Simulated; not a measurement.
(GaAs)7/(MgSe)7 zinc blende (110) superlattice on Ge (MgSe held in this type, which need not be the stable form) (the substrate's cell is 0.3 % off cubic on its mesh, so the two in-plane strains differ), space group Pmm2.

```
CELL_PARAMETERS angstrom
      4.07765     0.00000     0.00000
      0.00000     5.75065     0.00000
      0.00000     0.00000    29.67184
ATOMIC_POSITIONS crystal
  Ga 0.00000 0.99613 0.00491
  As 0.50000 0.23598 0.00071
  Ga 0.50000 0.47479 0.06976
  As 0.00000 0.72420 0.06981
  Ga 0.00000 0.97765 0.13814
  As 0.50000 0.22702 0.13840
  Ga 0.50000 0.47734 0.20664
  As 0.00000 0.72670 0.20664
  Ga 0.00000 0.97765 0.27514
  As 0.50000 0.22702 0.27488
  Ga 0.50000 0.47479 0.34352
  As 0.00000 0.72420 0.34347
  Ga 0.00000 0.99613 0.40837
  As 0.50000 0.23598 0.41257
  Mg 0.50000 0.50333 0.48340
  Se 0.00000 0.77488 0.48283
  Mg 0.00000 0.01334 0.55748
  Se 0.50000 0.27963 0.55875
  Mg 0.50000 0.51393 0.63270
  Se 0.00000 0.78077 0.63207
  Mg 0.00000 0.01301 0.70664
  Se 0.50000 0.27966 0.70664
  Mg 0.50000 0.51393 0.78058
  Se 0.00000 0.78077 0.78121
  Mg 0.00000 0.01334 0.85580
  Se 0.50000 0.27963 0.85453
  Mg 0.50000 0.50333 0.92988
  Se 0.00000 0.77488 0.93045
```

Level of theory: PBE (plane waves to 420 eV, PAW). Scalar-relativistic, without spin–orbit coupling; PBE gaps are too small against experiment. Its k-point mesh 8×6×1, Fermi–Dirac width 0.01 eV.

Task: List the levels next to the gap at Γ of this cell's own (folded) zone, from the top of the valence band (the table ends after a fixed count of bands, which can cut a degenerate set).

Result: 
| band | E − E_v (eV) |
|---|---|
| v4 | -0.480 |
| v3 | -0.195 |
| v2 | -0.158 |
| v1 | 0.000 |
| c1 | 0.595 |
| c2 | 1.590 |
| c3 | 1.646 |
| c4 | 1.736 |
